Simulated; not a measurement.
Band-edge transport in semiconductors and insulators: CsAu (Pm-3m) under several functionals (unnamed code without spin-orbit coupling). The PBE cell:

```
CELL_PARAMETERS angstrom
      4.37319     0.00000     0.00000
      0.00000     4.37319     0.00000
      0.00000     0.00000     4.37319
ATOMIC_POSITIONS crystal
  Cs 0.00000 0.00000 0.00000
  Au 0.50000 0.50000 0.50000
```

```json
[
 {"Functional": "PBE", "cell relaxed with": "PBE", "volume (Å³/atom)": "41.82", "band gap": "1.08 eV", "electron conductivity mass": "0.28 mₑ", "hole conductivity mass": "0.26 mₑ", "Seebeck coefficient, n-type 1e19 cm⁻³": "-245 μV/K"},
 {"Functional": "PBEsol", "cell relaxed with": "PBEsol", "volume (Å³/atom)": "36.05", "band gap": "0.79 eV", "electron conductivity mass": "0.23 mₑ", "hole conductivity mass": "0.161 mₑ", "Seebeck coefficient, n-type 1e19 cm⁻³": "-222 μV/K"}
]
```

For the band gap, PBE gives 1.08 eV and PBEsol 0.79 eV: PBE lies 37 % above.

Masses are for dilute carriers at 300 K, harmonic means over directions unless an axis is named. Seebeck coefficients are for the stated density at 300 K, with one relaxation time for all states and whether or not that doping can be reached. Spin-orbit coupling is left out, though both elements are heavy; its effect on the gap and masses was not tested here.

Formula and space group known from diffraction (Crystallography Open Database), not checked to be the room-temperature form: CsAu (Pm-3m).
